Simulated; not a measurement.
Take InAs in the zinc blende structure (space group F-43m, No. 216) as the base.

```cif
data_AsIn
_chemical_formula_sum 'As1 In1'
_space_group_name_H-M_alt 'P 1'
_space_group_IT_number 1
_cell_length_a 4.31979
_cell_length_b 4.31979
_cell_length_c 4.31979
_cell_angle_alpha 60.000
_cell_angle_beta 60.000
_cell_angle_gamma 60.000
loop_
_space_group_symop_operation_xyz
  'x, y, z'
loop_
_atom_site_label
_atom_site_type_symbol
_atom_site_fract_x
_atom_site_fract_y
_atom_site_fract_z
_atom_site_occupancy
As1 As 0.75000 0.75000 0.75000 1
In1 In 0.00000 0.00000 0.00000 1
```

The other end (x = 1) is GaAs in the zinc blende structure (space group F-43m, No. 216): 22.75 Å³/atom, gap 0.96 eV.

All numbers come from Kohn–Sham DFT with the r2SCAN functional, run with PAW and 500 eV plane waves, no spin-orbit coupling.

For the base:

Band gap: 0.08 eV

The change: Ga replaces 25.0 % of the In, ordered in a cell of 8 atoms (starting symmetry P-4m2) and fully relaxed.

Starting cell:

```
CELL_PARAMETERS angstrom
      0.00000    -3.00227    -3.00227
      0.00000    -3.00227     3.00227
    -12.00909     0.00000     0.00000
ATOMIC_POSITIONS crystal
  As 0.50000 0.00000 0.62500
  As 0.00000 0.50000 0.37500
  As 0.50000 0.00000 0.12500
  As 0.00000 0.50000 0.87500
  Ga 0.00000 0.00000 0.00000
  In 0.50000 0.50000 0.75000
  In 0.00000 0.00000 0.50000
  In 0.50000 0.50000 0.25000
```

Q: Predict the new mixing energy.

A: The mixing energy is +0.02 eV/atom (to 0.01 eV only: unlike meshes or grids).

Q: Estimate the effect on the band gap.

A: The band gap rises by 0.075 eV, from 0.08 eV to 0.16 eV.

Q: What happens to the mean first-shell distances?

A: The mean first-shell distances amounts to In–As 2.631 Å (end compound 2.645 Å), Ga–As 2.505 Å (end compound 2.454 Å).

Each cell is one ordered arrangement of few atoms, which overstates ordering effects compared with a random alloy. No phonon test of stability was made. A zero or small gap of In3GaAs4 and InAs can be the functional's error rather than a property of the material.
